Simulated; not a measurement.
**CH3 on the 1x1 (111) surface of fcc Cu, one in a 2x2 cell, started at the site 'bridge Cu-Cu (span 2.6 Å)'**

All values below come from PBE (plane waves to 420 eV, PAW).

Slab: 20 atoms, 6.2 Å thick at the start under the adsorbate (thin: gaps and levels are the slab's own); k 6x6x1, smearing 0.1 eV, dipole-corrected; 8 atoms held, the rest relaxed; no symmetry held; spin-polarised, no spin-orbit, no U, no dispersion correction. The starting moment vanished. At the end it is bonded to 2 Cu. In PBE it is, or lies within 0.03 eV of, the lowest of the starts that converged.

The adsorption energy against CH4(g) − ½ H2(g) is 28.1 kcal/mol and the work function of the top face is 3.99 eV. The change of the work function is -0.78 eV. The change of the step from the bottom to the top vacuum level, against the clean slab comes out as -0.80 eV and the energy released by relaxation is 0.18 eV. The height of the binding atom over the mean of the host atoms within 0.3 Å of the top one is 1.888 Å and the magnetic moment of the cell is 0.00 μB. The nearest host atoms of the binding atom is Cu at 2.11 Å, Cu at 2.26 Å, Cu at 2.97 Å and the largest move of a host atom is 0.14 Å. The cost is roughly 40 core-minutes.

A negative adsorption energy means that the adsorbate is more stable on the surface than in its reference.
